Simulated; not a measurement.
An input (PBEsol, PAW, cutoff 420 eV, no SOC):

Input:
```yaml
crystal:
  lattice:
    - [0, 2.4266949509, 2.4266949509]
    - [2.4266949509, 0, 2.4266949509]
    - [2.4266949509, 2.4266949509, 0]
  atoms:
    - { symbol: Y, position: [0.5, 0.5, 0.5] }
    - { symbol: N, position: [0, 0, 0] }
basis: { ecutwfc: 420, ecutrho_ratio: 4, xc_grid: 2, fft_grid_basis: typed }
kpoints: { mp_grid: { grid: [12, 12, 12] } }
hamiltonian:
  xc: pbesol
  dispersion: none
  pseudopotentials: { kind: paw }
scf: { occupations: { method: fermi_dirac, width: 0.05 } }
relax: { f_tol: 0.01, max_steps: 60, cell: { stress_tol: 0.02, p_target: 0.7 } }
output: { forces: true, stress: true }
checkpoint: { write: state.ck, write_every: 1000 }
```

Task: Which symmetry and how many k-points will the program report, and about how many plane waves at Γ?

Result: Space group Fm-3m (ITA 225) with 48 operations, k-points 72 of 1728, and 537 plane waves at Γ.

Load acts through the strain it causes; cell and atoms are relaxed under it. No phonon test of stability was made. The cell was made from YN in the rock salt structure (space group Fm-3m, No. 225) by this change: pressure 0.7 GPa.
